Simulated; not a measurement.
CdS under load (zincblende, strained to space group I-4m2), r2SCAN with spin-orbit coupling, rigid bands run with an electronic-structure code. Condition of this run: biaxial stress xx = yy = -2 GPa (compression positive) (the target of the relaxation). Band gap 1.28 eV, N_c = 1.54e18 cm⁻³ and N_v = 1.18e19 cm⁻³ at 300 K, conductivity masses along y (a = (0.00, 3.09, 2.69) Å; b = (3.09, 0.00, 2.69) Å; c = (3.09, 3.09, 0.00) Å) of 0.162 mₑ (electrons) and 0.911 mₑ (holes). Take k_BT = 0.02585 eV.

Q: What thermal injection velocity √(2k_BT/πm) limits a ballistic channel along the direction named?

A: 1.34e7 cm/s for electrons and 5.64e6 cm/s for holes, a ratio of √(m_h/m_e) = 2.37, for dilute carriers.

Q: A film of it is 3 nm thick, with its normal along the direction named. Estimate the confinement energies in an infinite well.

A: ħ²π²/(2m t²) = 0.376 eV·nm²/(m/mₑ × t²) gives 258 meV for electrons and 45.9 meV for holes, so the gap would widen to about 1.58 eV. Finite barriers and nonparabolic bands lower this, and with several valleys or bands the heaviest mass along the normal sets the lowest level, not this average.

Q: Find the intrinsic carrier density and the intrinsic Fermi level.

A: n_i = √(N_c N_v) exp(−E_g/2k_BT) = 7.2e7 cm⁻³ with the unrounded gap of 1.2828 eV. The level lies (k_BT/2) ln(N_v/N_c) = 26 meV from mid-gap (positive towards the conduction band). Each 0.1 eV added to the gap lowers n_i by a factor of 6.9.

Rigid bands with the computed gap, which r2SCAN makes too small for CdS, so the real intrinsic density is lower by orders of magnitude; masses take one relaxation time for all states.
